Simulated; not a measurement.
## Worked sum: surface energy of the AlMo2C(0001) slab, the mean of its two faces

Subject: the surface energy of the AlMo2C(0001) slab, the mean of its two faces. Reaction: 4 AlMo2C (P6₃/mmc) → cell A.

A: a slab of AlMo2C (P6₃/mmc) cut along (0001), 16 atoms, hexagonal cell of 3.02 Å (7.9 Å²), symmetry P3m1 within 0.02 Å, 24.8 Å thick under 16 Å of vacuum, in-plane vectors held at the crystal's; planes from bottom to top: (Al | Mo | C | Mo) × 4, its two faces unlike (dipole correction applied); all atoms within 0.5 Å of the crystal's sites, in a cell too small to show a reconstruction; the host is a structure built by hand that this text hasn't matched to a measured one; spin state with PBE: run without spin.

The program with PAW potentials; structures come from PBE relaxations, nuclei static, no net charge. The program runs with its PAW set soft_1. Other levels take these structures. The lattices are those relaxed with PBE, so at other levels the solids can be strained, which adds to the spread. A dispersion term (D3(BJ), or D4 for r2SCAN) was computed beside these levels and is taken off wherever the name lacks it. Space groups of crystals are read within 0.01 Å.

Total energies of the cells in eV, at zero smearing width. They compare only within one column; the weights balance every element.

```json
[
 {"cell": "A: AlMo2C(0001) slab", "atoms": "16", "weight": "+1", "PBE": "-42802.62607", "PBEsol": "-42265.72544"},
 {"cell": "AlMo2C (P6₃/mmc)", "atoms": "8", "weight": "−2", "PBE": "-21402.47325", "PBEsol": "-21134.11949"}
]
```

PBE: (-42802.62607) − 2 × (-21402.47325) = 2.3204 eV; dividing by 2 × 7.924 Å² and converting at 16.022 J/m² per eV/Å² gives 2.35 J/m².

PBEsol: (-42265.72544) − 2 × (-21134.11949) = 2.5135 eV; dividing by 2 × 7.924 Å² and converting at 16.022 J/m² per eV/Å² gives 2.54 J/m².
